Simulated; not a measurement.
# A computed series for Se: response to strain

Start from Se (space group P3_121, No. 152; made of chains).

```xyz
3
Lattice="4.5066 0.0000 0.0000 -2.2533 3.9028 0.0000 0.0000 0.0000 4.9888" Properties=species:S:1:pos:R:3 pbc="T T T"
Se     0.9774     0.0000     4.1574
Se    -0.4887     0.8465     0.8315
Se     1.7646     3.0563     2.4944
```

Cartesian axes are those of the cell as printed.

Strains are applied to the cell and any free atomic positions relax.

Computed with Kohn–Sham DFT with the r2SCAN functional, run with PAW and 500 eV plane waves, no spin-orbit coupling, earlier PAW set.

Candidates:
(a) isotropic strain −0.33 %
(b) tensor shear ε_yz = −0.76 %
Before the change:

The band gap is 1.33 eV.

Q: Order them by band gap, lowest first.

A: (b) tensor shear ε_yz = −0.76 % (1.31 eV), (a) isotropic strain −0.33 % (1.35 eV)

Stability against distortions was not tested. No dispersion term is included, though the crystal is made of layers, chains or molecules, so its spacings can come out too wide.
